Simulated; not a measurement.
Start from Hf in the hcp (Mg type) structure (space group P6_3/mmc, No. 194; a = 3.204 Å, c = 5.073 Å; relaxed with 0.1 eV smearing). Axes: x lies along a and z along c of the hexagonal cell.

Calculations: PBE, without spin-orbit coupling.

Strains are applied to the cell and any free atomic positions relax; under biaxial strain the out-of-plane vector relaxes too.

One change was made to it. Results:

```tsv
quantity	base	after
pressure (mean of the normal stresses, compression positive)	0.0 GPa	4.4 GPa
shortest interatomic distance	313.9 pm	310.8 pm
```

Problem. What was done to the base?
(A) biaxial strain +1.00 %, plane normal [001], relaxed out of plane
(B) biaxial strain −3.00 %, plane normal [001], relaxed out of plane
(C) biaxial strain +2.00 %, plane normal [001], relaxed out of plane
(D) biaxial strain +2.50 %, plane normal [001], relaxed out of plane
(E) biaxial strain −2.50 %, plane normal [001], relaxed out of plane

Solution. B, biaxial strain −3.00 %, plane normal [001], relaxed out of plane. For comparison, the pressure in the other runs: biaxial strain +1.00 %, plane normal [001], relaxed out of plane gives -1.3 GPa; biaxial strain −2.50 %, plane normal [001], relaxed out of plane gives 3.6 GPa; biaxial strain +2.50 %, plane normal [001], relaxed out of plane gives -3.1 GPa; biaxial strain +2.00 %, plane normal [001], relaxed out of plane gives -2.5 GPa.

Whether these cells are dynamically stable was not tested. All final runs are without spin polarisation.
